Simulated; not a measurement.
Band offset of GaAs/Al0.625Ga0.375As (0001) on GaAs by the potential line-up, from a (0001) superlattice of 6 layers of GaAs and 6 of Al0.625Ga0.375As (both in the wurtzite type), in-plane lattice that of GaAs; the cell holds Ga33As48Al15 (GaAs held in this type, which need not be the stable form; the alloy is one fixed pattern in a 16-atom cell, repeated, and so ordered). Offsets are the edge of Al0.625Ga0.375As less that of GaAs.

Methods: PBE (plane waves to 420 eV, PAW); HSE06 (plane waves to 420 eV, PAW). Geometries and values that name no level are of the first. No spin–orbit coupling; PBE gaps are too small against experiment. Its k-point mesh 5×5×1, Fermi–Dirac width 0.01 eV. HSE06 ran on meshes of its own (6×6×3, 3×3×3); its edges and gaps are taken over the mesh and over extra points off it, mostly where PBE has its edges.

| quantity (eV) | GaAs | Al0.625Ga0.375As |
|---|---|---|
| valence edge over the bulk's mean potential (HSE06) | 1.294 | 0.918 |
| conduction edge over the same (HSE06) | 2.304 | 2.666 |

In the superlattice the mean electrostatic potential energy in Al0.625Ga0.375As lies +0.083 eV against that in GaAs (PBE).

Question: Work out the offsets and the type of alignment.

Answer: Valence: 0.918 − (1.294) + (+0.083) = -0.293 eV. Conduction: 2.666 − (2.304) + (+0.083) = +0.445 eV. The junction is type I (straddling).
